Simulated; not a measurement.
PBE against PBEsol: Gd, uniaxial strain ε_xx = +0.91 %

The reference is Gd in the hcp (Mg type) structure (space group P6_3/mmc, No. 194; a = 3.6553 Å, c = 5.8481 Å; ferromagnetic; relaxed with 0.1 eV smearing). Axes: x lies along a and z along c of the hexagonal cell.

(Cell as relaxed with PBE.)

Levels (PAW, earlier PAW set): PBE (420 eV, scalar-relativistic without spin-orbit coupling); PBEsol (420 eV, no SOC).

Each level relaxes its own structure.

```json
[
 {"base": "volume per atom", "PBE": "33.84 Å³", "PBEsol": "31.44 Å³"},
 {"base": "lattice parameter a", "PBE": "6.908 bohr", "PBEsol": "6.744 bohr"},
 {"base": "band gap", "PBE": "zero", "PBEsol": "zero"},
 {"base": "largest site moment", "PBE": "7.32 μB", "PBEsol": "7.28 μB"}
]
```

One thing is altered: uniaxial strain ε_xx = +0.91 %, all other strain components held at zero, atoms relaxed at fixed cell.

```tsv
quantity	PBE	PBEsol
shortest interatomic distance	6.824 bohr	6.655 bohr
pressure (mean of the normal stresses, compression positive)	-0.3 GPa	-0.3 GPa
magnetic state	ferromagnetic	ferromagnetic
```

PBE's shortest interatomic distance lies 0.169 bohr above PBEsol's (2.5 %); the two agree on the pressure and magnetic state. Neither level is exact; PBEsol is the comparison here, not a measurement.

The magnetic state is the one reached from the starting moments; the real material's order can differ, and small cells can't hold many antiferromagnetic ones. The state of the 4f shell was not checked for lower solutions. Whether these cells are dynamically stable was not tested.
